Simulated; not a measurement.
**Step by step: energy of configuration A over configuration B**

Consider the energy of configuration A over configuration B. The value is E(A) − E(B).

A: a layer of BN (P6₃/mmc), 33 atoms, hexagonal cell of 10.03 Å (87.1 Å²), symmetry P3m1 within 0.02 Å, 2.4 Å thick under 16 Å of vacuum, in-plane vectors held at the crystal's; planes from bottom to top: B16N16 | W, its two faces unlike (dipole correction applied); added, foreign or displaced atoms, above the top plane: W bound to 1 N at 2.18 Å and 3 B at 2.70 Å; spin state with PBE: net moment 4.0 μB a cell.

B: a layer of BN (P6₃/mmc), 33 atoms, hexagonal cell of 10.03 Å (87.1 Å²), symmetry P3m1 within 0.02 Å, 1.8 Å thick under 16 Å of vacuum, in-plane vectors held at the crystal's; planes from bottom to top: B16N16 | W, its two faces unlike (dipole correction applied); added, foreign or displaced atoms, above the top plane: W bound to 3 B at 2.23 Å and 3 N at 2.28 Å; spin state with PBE: net moment 0.0 μB a cell; with r2SCAN+D4 this cell ends spin-polarised instead, so its energy below belongs to another spin state than PBE's.

Method: PAW, neutral cells at 0 K with nuclei at rest, on structures from PBE+D3(BJ). The program runs with its default PAW set. Other levels take these structures. The lattices are those relaxed with PBE+D3(BJ), so at other levels the solids can be strained. Larger cells are relaxed from a start prepared with the learned potential CHGNet, on a coarser mesh till forces fall under 0.03 eV/Å, which some starts already meet. The runs are scalar-relativistic, without spin-orbit coupling. The d electrons get no Hubbard U. No search over spin orders was made beyond those shown.

Total energies of the cells in eV, at zero smearing width. They compare only within one column; the weights balance every element.

```csv
cell,atoms,weight,r2SCAN+D4
A: BN(0001) layer with W,33,+1,-19095.58672
B: BN(0001) layer with W,33,−1,-19094.76669
```

r2SCAN+D4: (-19095.58672) − (-19094.76669) = -0.820 eV.

What follows from the r2SCAN+D4 value: B's structure was relaxed in PBE's state without a moment, not in the spin-polarised state whose energy is used here, so relaxing it in that state could lower B and shrink the gap. Nor was it tested by vibrations that both symmetric sites are minima. If they are, and leaving out spin degeneracies, which can differ between A and B, and all other entropy terms, these energies give a rough ratio of A to B in equilibrium of exp(−ΔE/k_BT) with ΔE = -0.820 eV: 6.0×10^13 at 300 K and 1.4×10^4 at 1000 K.
